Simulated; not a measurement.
We consider BaF2 (P6₃/mmc, No. 194, 6 atoms in the cell; start mp-8644; a measured phase of this formula has another space group), described by PBEsol (plane waves, PAW).

Settings: plane-wave cutoff 520 eV, 12×12×6 k mesh (along the axes of the cell as run), Fermi–Dirac smearing 0.01 eV, scalar-relativistic PAW data made under PBE.

Cell (relaxed with PBEsol):

```cif
data_Ba2F4
_chemical_formula_sum 'Ba2 F4'
_space_group_name_H-M_alt 'P63/mmc'
_space_group_IT_number 194
_space_group_name_Hall '-P 6c 2c'
_cell_length_a 4.35747
_cell_length_b 4.35747
_cell_length_c 5.99551
_cell_angle_alpha 90.000
_cell_angle_beta 90.000
_cell_angle_gamma 120.000
loop_
_atom_site_label
_atom_site_type_symbol
_atom_site_symmetry_multiplicity
_atom_site_Wyckoff_symbol
_atom_site_fract_x
_atom_site_fract_y
_atom_site_fract_z
_atom_site_occupancy
Ba1 Ba 2 c 0.33333 0.66667 0.25000 1
F1 F 2 a 0.00000 0.00000 0.00000 1
F2 F 2 d 0.66667 0.33333 0.25000 1
```

Problem. What does this level give for the band gap, smallest direct gap on the k points sampled and direct gap at Γ?

Solution. 
- band gap = 5.98 eV
- smallest direct gap on the k points sampled = 6.17 eV
- direct gap at Γ = 6.28 eV

Spin–orbit coupling is not included.

It cost around 25 core-seconds (rough) of CPU time.

A start named mp-… is a Materials Project structure, which need not be a measured phase.
